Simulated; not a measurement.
## bcc Mo (1 1 0) on monoclinic HfO2 (0 1 0), 2 Al on Hf sites of the substrate and one O taken out at each interface (film strained to the substrate, faces as cut)

A periodic stack without vacuum, bcc Mo (1 1 0) on monoclinic HfO2 (0 1 0), 2 Al on Hf sites of the substrate and one O taken out at each interface (film strained to the substrate, faces as cut): substrate slab Al4Hf6O20, film Mo20, surface cells [[0, 1], [-1, 0]] and [[-2, 0], [-3, -2]], film strained by -2.3 and -1.3 %, faces O/O and Mo/Mo as cut (like faces can put a slab off its formula).

The start was prepared with a machine-learned potential, and the result is one local minimum, with the in-plane cell held and forces under 0.04 eV/Å; the film can end far from its bulk form.

Method: PBE (plane waves to 420 eV, PAW). No spin–orbit coupling; the runs are not spin-polarised; PBE gaps are too small against experiment. Its k-point mesh 5×5×1, Fermi–Dirac width 0.05 eV.

```
Quantity                                                                                   Result
--------------------------------------------------------------------------------  ---------------
interface area                                                                            27.2 Å²
period                                                                                    25.20 Å
gaps between the outermost planes at the two interfaces                           1.72 and 1.84 Å
Al–Mo contacts across the interfaces within 1.22 times the sum of covalent radii   5, mean 3.23 Å
Mo–O contacts across the interfaces within 1.22 times the sum of covalent radii    5, mean 2.02 Å
```

```xyz
50
Lattice="5.3517 0.0011 -0.1266 0.8669 5.0874 0.1467 0.4929 -0.3965 25.1947" Properties=species:S:1:pos:R:3 pbc="T T T"
Al     1.4296     1.5478     2.5321
Al     4.5594     3.9860     2.1552
Hf     1.3307     3.8995     5.0229
Hf     3.9302     1.5726     4.2917
O      0.2781     0.4973     3.4770
O      5.0785     5.0730     5.7095
O      2.9824     0.5047     2.5417
O      0.5410     2.7868     1.4496
O      4.9337     3.2163     3.6990
O      2.2166     2.6211     3.6871
O      3.2600     3.1794     1.2400
Hf     1.5619     1.5442     7.5107
Hf     4.1428     3.8775     7.0855
Hf     1.4136     3.7380    10.0590
Hf     4.2809     1.5240     9.7352
O      0.5242     0.4463     8.9540
O      4.3194    -0.2052    10.9025
O      2.4465     5.0036     6.3969
O      3.2406     0.4361     8.2745
O      5.6101     2.5651     6.0932
O      5.4090     2.9541     8.5919
O      2.7396     2.9007     8.6533
O      2.9395     2.5074     6.0376
Al     1.9031     2.1438    12.5201
Al     4.2418     4.0504    12.4073
O      2.3895     0.4431    13.0110
O      6.0068     2.1165    10.9922
O      5.8989     3.2847    13.2346
O      3.2820     2.9273    13.5200
O      3.0974     3.0074    11.1778
Mo     1.6930     0.4442    15.2595
Mo     4.4222     0.4269    15.3945
Mo     0.7139     3.0007    15.3084
Mo     3.4193     2.9695    15.4410
Mo     5.2965     1.6263    17.5369
Mo     2.5824     1.6342    17.5951
Mo     4.3991     4.1758    17.6419
Mo     1.7257     4.1626    17.7128
Mo     3.5614     2.8235    19.8823
Mo     6.2339     2.8306    19.8162
Mo     1.7868     0.2808    19.8529
Mo     4.4596     0.2882    19.7804
Mo     1.8531     4.0015    22.2298
Mo     4.5375     4.0017    22.1816
Mo     5.3679     1.5062    22.0861
Mo     2.6946     1.5062    22.1277
Mo     4.5857     0.1398    24.1622
Mo     1.8923     0.1310    24.2001
Mo     3.6653     2.6885    24.5901
Mo     6.3558     2.6579    24.5195
```
